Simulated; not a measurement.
Cells marked so need not be the phases stable at ambient conditions, and some may be hypothetical.

The gap is the functional's own, uncorrected, and κ follows it; spin-orbit coupling is left out. Mid-gap values are interpolated between the computed energies.

A. Al2O3 (R-3, not sure to be the ambient phase, 10 atoms a cell, 8.9 Å³ an atom), along the normal of (001)
B. HfO2 (Fm-3m, fluorite, a high-temperature phase and not the ambient one, 3 atoms a cell, 10.6 Å³ an atom, 4 GPa at this level), along the normal of (110)
C. Cd(HO)₂ (P-3m1, not sure to be the ambient phase, 5 atoms a cell, 10.0 Å³ an atom, -2 GPa at this level), along the normal of (001)
D. MoS₂ (P6_3/mmc, 6 atoms a cell, 17.4 Å³ an atom, 3 GPa at this level), along the normal of (110)
E. SiO2 (P3_121, 9 atoms a cell, 12.6 Å³ an atom), along the normal of (100)

### Question
Put the candidates in order of mid-gap decay constant of the slowest evanescent state, lowest first, for r2SCAN.

### Answer
D (0.19 1/Å), C (0.34 1/Å), B (0.38 1/Å), A (0.41 1/Å), E (0.51 1/Å)
